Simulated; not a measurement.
tetragonal BaTiO3 (0 0 1) on diamond (0 0 1) (film strained to the substrate, faces as cut)

A periodic stack without vacuum, tetragonal BaTiO3 (0 0 1) on diamond (0 0 1) (film strained to the substrate, faces as cut): substrate slab C80, film Ba6Ti6O18, surface cells [[-3, -1], [-1, -2]] and [[-1, 1], [-1, -1]], film strained by +0.2 and +0.2 %, faces C/C and OTi/BaO as cut (like faces can put a slab off its formula).

The start was prepared with a machine-learned potential, and the result is one local minimum of the run without spin polarisation, with the in-plane cell held and forces under 0.04 eV/Å in that state; the film can end far from its bulk form.

Calculation: PBE (plane waves to 420 eV, PAW). No spin–orbit coupling; PBE gaps are too small against experiment. Its k-point mesh 4×4×1, Fermi–Dirac width 0.05 eV.

* **interface area**: 31.9 Å²
* **period**: 29.06 Å
* **gaps between the outermost planes at the two interfaces**: 1.26 and 2.80 Å
* **Ba–C contacts across the interfaces within 1.22 times the sum of covalent radii**: 3, mean 3.19 Å
* **C–Ti contacts across the interfaces within 1.22 times the sum of covalent radii**: 3, mean 2.55 Å
* **C–O contacts across the interfaces within 1.22 times the sum of covalent radii**: 1, mean 1.26 Å
* **two interfaces**: unlike, so that offsets are their mean
* **spin-polarised check at this geometry**: keeps a moment of about 2 μB per cell, energy -0.13 eV against the run without spin; forces then exceed 0.04 eV/Å, so that the magnetic state is not relaxed
* **slope of the mean potential energy in the substrate**: -3.6 MV/cm × e

```yaml
crystal:
  lattice:
    - [5.64712, 0.00025, 0.01619]
    - [0.00000, 5.64622, -0.10148]
    - [0.36677, -2.77285, 29.11277]
  atoms:
    - { symbol: C, position: [0.80706, 0.54473, 0.07533] }
    - { symbol: C, position: [0.43008, 0.75206, 0.07536] }
    - { symbol: C, position: [0.61772, 0.14937, 0.07789] }
    - { symbol: C, position: [0.20883, 0.33509, 0.07792] }
    - { symbol: C, position: [0.02795, 0.96366, 0.07777] }
    - { symbol: C, position: [0.61831, 0.62600, 0.04575] }
    - { symbol: C, position: [0.26933, 0.92516, 0.05356] }
    - { symbol: C, position: [0.37942, 0.15175, 0.05397] }
    - { symbol: C, position: [0.97012, 0.34454, 0.05460] }
    - { symbol: C, position: [0.86043, 0.11955, 0.05387] }
    - { symbol: C, position: [0.90826, 0.28740, 0.14112] }
    - { symbol: C, position: [0.50671, 0.48819, 0.13955] }
    - { symbol: C, position: [0.71974, 0.88260, 0.13952] }
    - { symbol: C, position: [0.31805, 0.08459, 0.14110] }
    - { symbol: C, position: [0.11330, 0.68433, 0.13775] }
    - { symbol: C, position: [0.70072, 0.37195, 0.11002] }
    - { symbol: C, position: [0.31124, 0.56496, 0.10608] }
    - { symbol: C, position: [0.53015, 0.96339, 0.10994] }
    - { symbol: C, position: [0.11537, 0.16960, 0.11343] }
    - { symbol: C, position: [0.92050, 0.76665, 0.10598] }
    - { symbol: C, position: [0.80787, 0.62180, 0.20123] }
    - { symbol: C, position: [0.40871, 0.82074, 0.20124] }
    - { symbol: C, position: [0.60829, 0.22149, 0.20162] }
    - { symbol: C, position: [0.20748, 0.42217, 0.20132] }
    - { symbol: C, position: [0.00914, 0.02043, 0.20134] }
    - { symbol: C, position: [0.61079, 0.70329, 0.17034] }
    - { symbol: C, position: [0.21238, 0.90099, 0.17034] }
    - { symbol: C, position: [0.41056, 0.30453, 0.17107] }
    - { symbol: C, position: [0.00909, 0.50542, 0.17033] }
    - { symbol: C, position: [0.81093, 0.10267, 0.17109] }
    - { symbol: C, position: [0.90358, 0.35711, 0.26285] }
    - { symbol: C, position: [0.50341, 0.55714, 0.26281] }
    - { symbol: C, position: [0.70330, 0.95735, 0.26279] }
    - { symbol: C, position: [0.30338, 0.15730, 0.26284] }
    - { symbol: C, position: [0.10328, 0.75715, 0.26276] }
    - { symbol: C, position: [0.70656, 0.43920, 0.23214] }
    - { symbol: C, position: [0.30606, 0.63909, 0.23204] }
    - { symbol: C, position: [0.50515, 0.03947, 0.23213] }
    - { symbol: C, position: [0.10590, 0.23925, 0.23207] }
    - { symbol: C, position: [0.90556, 0.83934, 0.23204] }
    - { symbol: C, position: [0.79779, 0.69326, 0.32422] }
    - { symbol: C, position: [0.39843, 0.89311, 0.32425] }
    - { symbol: C, position: [0.59872, 0.29303, 0.32431] }
    - { symbol: C, position: [0.19832, 0.49324, 0.32430] }
    - { symbol: C, position: [0.99914, 0.09285, 0.32424] }
    - { symbol: C, position: [0.60080, 0.77534, 0.29350] }
    - { symbol: C, position: [0.20085, 0.97499, 0.29351] }
    - { symbol: C, position: [0.40102, 0.37517, 0.29359] }
    - { symbol: C, position: [0.00094, 0.57520, 0.29355] }
    - { symbol: C, position: [0.80106, 0.17507, 0.29357] }
    - { symbol: C, position: [0.89354, 0.42910, 0.38586] }
    - { symbol: C, position: [0.49466, 0.62722, 0.38604] }
    - { symbol: C, position: [0.69270, 0.02951, 0.38532] }
    - { symbol: C, position: [0.29235, 0.23110, 0.38606] }
    - { symbol: C, position: [0.09455, 0.82797, 0.38533] }
    - { symbol: C, position: [0.69625, 0.51072, 0.35510] }
    - { symbol: C, position: [0.29684, 0.71034, 0.35500] }
    - { symbol: C, position: [0.49518, 0.11176, 0.35500] }
    - { symbol: C, position: [0.09577, 0.31148, 0.35510] }
    - { symbol: C, position: [0.89604, 0.91092, 0.35481] }
    - { symbol: C, position: [0.80292, 0.75973, 0.44591] }
    - { symbol: C, position: [0.38890, 0.96260, 0.44391] }
    - { symbol: C, position: [0.58395, 0.36611, 0.45027] }
    - { symbol: C, position: [0.19279, 0.56724, 0.45030] }
    - { symbol: C, position: [0.97433, 0.16853, 0.44600] }
    - { symbol: C, position: [0.59490, 0.84465, 0.41542] }
    - { symbol: C, position: [0.18748, 0.04804, 0.41547] }
    - { symbol: C, position: [0.39084, 0.44813, 0.41856] }
    - { symbol: C, position: [0.99796, 0.64444, 0.41661] }
    - { symbol: C, position: [0.78426, 0.24968, 0.41662] }
    - { symbol: C, position: [0.88282, 0.49972, 0.50814] }
    - { symbol: C, position: [0.53253, 0.78474, 0.50514] }
    - { symbol: C, position: [0.64593, 0.01293, 0.50163] }
    - { symbol: C, position: [0.23480, 0.21105, 0.50491] }
    - { symbol: C, position: [0.12209, 0.97912, 0.50202] }
    - { symbol: C, position: [0.69392, 0.59399, 0.47964] }
    - { symbol: C, position: [0.29533, 0.79679, 0.47942] }
    - { symbol: C, position: [0.47685, 0.17066, 0.47955] }
    - { symbol: C, position: [0.07826, 0.37428, 0.47985] }
    - { symbol: C, position: [0.88607, 0.98273, 0.47766] }
    - { symbol: Ba, position: [0.60947, 0.31393, 0.65918] }
    - { symbol: Ba, position: [0.10945, 0.81656, 0.66079] }
    - { symbol: Ti, position: [0.57651, 0.77966, 0.58754] }
    - { symbol: Ti, position: [0.12415, 0.23994, 0.58724] }
    - { symbol: O, position: [0.64211, 0.79124, 0.65010] }
    - { symbol: O, position: [0.09181, 0.34393, 0.64991] }
    - { symbol: O, position: [0.86835, 0.04498, 0.58506] }
    - { symbol: O, position: [0.37881, 0.53072, 0.58559] }
    - { symbol: O, position: [0.36074, 0.02529, 0.59419] }
    - { symbol: O, position: [0.87472, 0.52005, 0.55150] }
    - { symbol: Ba, position: [0.59962, 0.39595, 0.80386] }
    - { symbol: Ba, position: [0.09903, 0.89517, 0.80374] }
    - { symbol: Ti, position: [0.60642, 0.84597, 0.73400] }
    - { symbol: Ti, position: [0.10344, 0.34881, 0.73386] }
    - { symbol: O, position: [0.59776, 0.90069, 0.79658] }
    - { symbol: O, position: [0.10480, 0.39339, 0.79639] }
    - { symbol: O, position: [0.85788, 0.11526, 0.72749] }
    - { symbol: O, position: [0.35869, 0.61616, 0.72760] }
    - { symbol: O, position: [0.35414, 0.11449, 0.72506] }
    - { symbol: O, position: [0.85518, 0.61540, 0.72967] }
    - { symbol: Ba, position: [0.58502, 0.48154, 0.94931] }
    - { symbol: Ba, position: [0.08267, 0.97762, 0.94695] }
    - { symbol: Ti, position: [0.58708, 0.93805, 0.87844] }
    - { symbol: Ti, position: [0.08843, 0.43676, 0.87876] }
    - { symbol: O, position: [0.59004, 0.97981, 0.93993] }
    - { symbol: O, position: [0.08957, 0.47825, 0.94072] }
    - { symbol: O, position: [0.84868, 0.19053, 0.87230] }
    - { symbol: O, position: [0.34740, 0.69042, 0.87249] }
    - { symbol: O, position: [0.34437, 0.18800, 0.87241] }
    - { symbol: O, position: [0.84870, 0.69043, 0.87229] }
```
